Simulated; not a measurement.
# A computed series for BAsO4: response to strain

Take BAsO₄ (space group I-4, No. 82) as the base.

```xyz
6
Lattice="-2.2553 2.2553 3.3993 2.2553 -2.2553 3.3993 2.2553 2.2553 -3.3993" Properties=species:S:1:pos:R:3 pbc="T T T"
B      2.2553     0.0000     1.6997
As     0.0000     0.0000     0.0000
O      0.7175     1.2474    -0.9031
O     -1.0079     1.5378     4.3024
O      1.5378     1.0079     2.4963
O      3.2633     0.7175     0.9031
```

Cartesian axes are those of the cell as printed.

Strains are applied to the cell and any free atomic positions relax; under stress the whole cell relaxes.

Levels (PAW): PBEsol (420 eV, no spin-orbit coupling); r2SCAN (500 eV, without spin-orbit coupling); HSE06 (420 eV, no SOC).

Band gaps by level, all at the geometries relaxed with PBEsol:

```csv
case,PBEsol,r2SCAN,HSE06
base,4.59 eV,5.32 eV,6.65 eV
uniaxial strain ε_xx = +0.13 %,4.59 eV,5.31 eV,6.65 eV
"strain tensor (xx, yy, zz, yz, xz, xy) = (+1.27, +0.55, −0.69, −0.84, +1.09, −0.71) %",4.54 eV,5.26 eV,6.59 eV
"uniaxial stress, 1 GPa compression along x",4.60 eV,5.32 eV,6.66 eV
tensor shear ε_xz = +0.73 %,4.58 eV,5.30 eV,6.64 eV
```

Single points use the geometry relaxed with PBEsol. HSE06 gaps are upper bounds (no full band path). Stability under load was not tested beyond the relaxation.
